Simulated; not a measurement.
A run: WS2 with a change (electrons 1.0×10^22 cm⁻³); DFT with PBE-D3(BJ), PAW potentials and a 420 eV plane-wave cutoff, no SOC.

Input:

Input:
```yaml
crystal:
  lattice:
    - [3.1540460585, 0, 0]
    - [-1.5770230293, 2.7314840114, 0]
    - [0, 0, 12.1414609496]
  atoms:
    - { symbol: W, position: [0.3333333333, 0.6666666667, 0.25] }
    - { symbol: W, position: [0.6666666667, 0.3333333333, 0.75] }
    - { symbol: S, position: [0.3333333333, 0.6666666667, 0.6203021594] }
    - { symbol: S, position: [0.6666666667, 0.3333333333, 0.1203021594] }
    - { symbol: S, position: [0.6666666667, 0.3333333333, 0.3796978406] }
    - { symbol: S, position: [0.3333333333, 0.6666666667, 0.8796978406] }
basis: { ecutwfc: 420, ecutrho_ratio: 4, xc_grid: 2, fft_grid_basis: typed }
kpoints: { mp_grid: { grid: [17, 17, 4] } }
hamiltonian:
  xc: pbe
  dispersion: d3bj
  pseudopotentials: { kind: paw }
total_charge: -1.046014
scf: { occupations: { method: fermi_dirac, width: 0.0259 }, convergence: { dr2_threshold: 0.0000000006 } }
relax: { f_tol: 0.005, max_steps: 30 }
output: { forces: true, stress: true }
checkpoint: { write: state.ck, write_every: 1000 }
```

Output (explanatory and most iteration lines left out):

```
Relaxation: its limit of steps is 30 (relax.max_steps)
Pseudopotential: W, paw, valence charge 14
Pseudopotential: S, paw, valence charge 6
Crystal: 6 atoms, lattice volume = 104.601 Å³
Basis set: ecut = 420 eV, 2033 PW (Γ), exchange–correlation on 48×48×180 points (8 copies of the dense FFT grid, shifted against one another)
Bands: 33, of which v1, the nominal top of the filled ones, is band 27 counted from 1 (26 counted from 0)
Symmetry: 24 space group operations
Space group: P63/mmc (ITA 194), of the structure as read, at distance tolerance 4.7e-5 Å
k-points: 99 of 1156
Functional: x = pbe(κ = 0.804, μ = 0.2195149727645171), c = pbe(β = 0.06672455060314922)
SCF iter   1: F=—  HF=-24372.916444 eV  |F-HF|=—  |Δ(HF+E_count)|=         —  Δρ=4.80e-2  dr2=9.51e0  ethr=1.77e-3  ⟨swp⟩=6.9  Hψ=15600  notcnv=0
SCF iter   2: F=—  HF=-24372.472368 eV  |F-HF|=—  |Δ(HF+E_count)|=   4.44e-1  Δρ=4.67e-2  dr2=7.91e0  ethr=1.77e-3  ⟨swp⟩=5.0  Hψ=9531  notcnv=0  defer=88
SCF 1 converged in 9 iterations: F = -24371.276432 eV  dr2 = 3.00e-10
relax step   1: F+E_penalty+E_count = -24371.27643164 eV  Δ(F+E_penalty+E_count) = +0.000e0 eV  max|allowed force component| = 5.608e-1 eV/Å  Δτ_max = 0.0000 Å  (9 SCF iters, accepted)
Crystal: 6 atoms, lattice volume = 104.601 Å³
SCF iter   1: F=—  HF=-24371.313376 eV  |F-HF|=—  |Δ(HF+E_count)|=         —  Δρ=3.73e-3  dr2=1.27e-2  ethr=2.49e-5  ⟨swp⟩=2.1  Hψ=11722  notcnv=0  defer=49
SCF iter   2: F=—  HF=-24371.310810 eV  |F-HF|=—  |Δ(HF+E_count)|=   2.57e-3  Δρ=2.01e-3  dr2=3.91e-3  ethr=2.40e-5  ⟨swp⟩=1.0  Hψ=3218  notcnv=0  defer=49
SCF 2 converged in 8 iterations: F = -24371.309568 eV  dr2 = 2.01e-10
relax step   2: F+E_penalty+E_count = -24371.30956807 eV  Δ(F+E_penalty+E_count) = -3.314e-2 eV  max|allowed force component| = 1.474e-1 eV/Å  Δτ_max = 0.0426 Å  (8 SCF iters, accepted)
Crystal: 6 atoms, lattice volume = 104.601 Å³
SCF iter   1: F=—  HF=-24371.312584 eV  |F-HF|=—  |Δ(HF+E_count)|=         —  Δρ=8.47e-4  dr2=6.62e-4  ethr=1.15e-5  ⟨swp⟩=3.3  Hψ=8582  notcnv=0  defer=52
SCF iter   2: F=—  HF=-24371.312452 eV  |F-HF|=—  |Δ(HF+E_count)|=   1.32e-4  Δρ=4.51e-4  dr2=2.03e-4  ethr=1.25e-6  ⟨swp⟩=1.0  Hψ=4061  notcnv=0  defer=52
SCF 3 converged in 7 iterations: F = -24371.312323 eV  dr2 = 2.30e-10
relax step   3: F+E_penalty+E_count = -24371.31232265 eV  Δ(F+E_penalty+E_count) = -2.755e-3 eV  max|allowed force component| = 2.175e-3 eV/Å  Δτ_max = 0.0093 Å  (7 SCF iters, accepted)
SCF converged after 7 iterations
Free energy (F): -24371.312323 eV
Internal energy: -24371.305727 eV  (E = F + TS)
E sigma→0 (E₀):  -24371.309025 eV
Entropy (-TS):   -0.006596 eV (-1.099 meV/atom)
Fermi energy:    13.654516 eV
  E_disp       = -2.612741  (pairwise vdW)
--- Forces (eV/Å), atoms counted from 1 ---
  atom   1  W      0.00000000     0.00000000     0.00000000
  atom   2  W      0.00000000    -0.00000000     0.00000000
  atom   3  S      0.00000000     0.00000000     0.00217520
  atom   4  S     -0.00000000     0.00000000     0.00217520
  atom   5  S     -0.00000000     0.00000000    -0.00217520
  atom   6  S      0.00000000    -0.00000000    -0.00217520
--- Stress (GPa, compression-positive) ---
       -4.854692      -0.000000       0.000000
        0.000000      -4.854692       0.000000
        0.000000       0.000000      -1.177219
  P = ⅓ Tr σ = -3.6289 GPa (-36.289 kbar)
--- Relaxed structure (3 steps of the walk, 3 accepted, 0 SCFs on fresh bases) ---
  atoms:
    - { symbol: W, position: [0.3333333333333333, 0.6666666666666667, 0.25] }
    - { symbol: W, position: [0.6666666666666666, 0.33333333333333337, 0.75] }
    - { symbol: S, position: [0.3333333333333333, 0.6666666666666667, 0.6175567358589112] }
    - { symbol: S, position: [0.6666666666666666, 0.33333333333333337, 0.11755673585891122] }
    - { symbol: S, position: [0.6666666666666666, 0.33333333333333337, 0.38244326414108876] }
    - { symbol: S, position: [0.3333333333333333, 0.6666666666666667, 0.8824432641410889] }
```

Charged cell with a jellium background: band edges are those of the host's band count, energies are not comparable with the neutral cell, and many-body gap narrowing is missing. The cell was held fixed at the neutral host's, and the printed stress and pressure depend on the zero chosen for the average potential, so they don't tell whether doping expands or shrinks the crystal. Spin-orbit coupling, missing from the scalar runs, can matter with W. Whether these cells are dynamically stable was not tested. The cell was made from WS2 in the 2H-MoS2 type structure (space group P6_3/mmc, No. 194; layered, stacked along the Cartesian z axis) by this change: electrons 1.0×10^22 cm⁻³.
